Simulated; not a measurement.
# By hand: surface energy of the YN(100) slab, the mean of its two faces

We look at the surface energy of the YN(100) slab, the mean of its two faces. Reaction: 4 YN (rock salt) → cell A.

A: a slab of YN (rock salt, Fm-3m) cut along (100), 8 atoms, oblique cell of 3.47 × 4.91 Å (12.0 Å²), symmetry P4/nmm within 0.02 Å, 7.2 Å thick under 16 Å of vacuum, in-plane vectors held at the crystal's; planes from bottom to top: YN × 4; all atoms within 0.5 Å of the crystal's sites, in a cell too small to show a reconstruction; spin state with PBE: run without spin.

Setting: static, neutral cells (PAW) whose structures rest at the PBE level. The program runs with its default PAW set. Other levels take these structures. The lattices are those relaxed with PBE, so at other levels the solids can be strained, which adds to the spread. A dispersion term (D3(BJ), or D4 for r2SCAN) was computed beside these levels and is taken off wherever the name lacks it.

Total energies of the cells in eV, at zero smearing width. They compare only within one column; the weights balance every element.

| cell | atoms | weight | PBE | r2SCAN+D4 |
|---|---|---|---|---|
| A: YN(100) slab | 8 | +1 | -16942.84466 | -16992.84374 |
| YN (rock salt) | 2 | −4 | -4236.08076 | -4248.69165 |

PBE: (-16942.84466) − 4 × (-4236.08076) = 1.4784 eV; dividing by 2 × 12.033 Å² and converting at 16.022 J/m² per eV/Å² gives 0.98 J/m².

r2SCAN+D4: (-16992.84374) − 4 × (-4248.69165) = 1.9229 eV; dividing by 2 × 12.033 Å² and converting at 16.022 J/m² per eV/Å² gives 1.28 J/m².
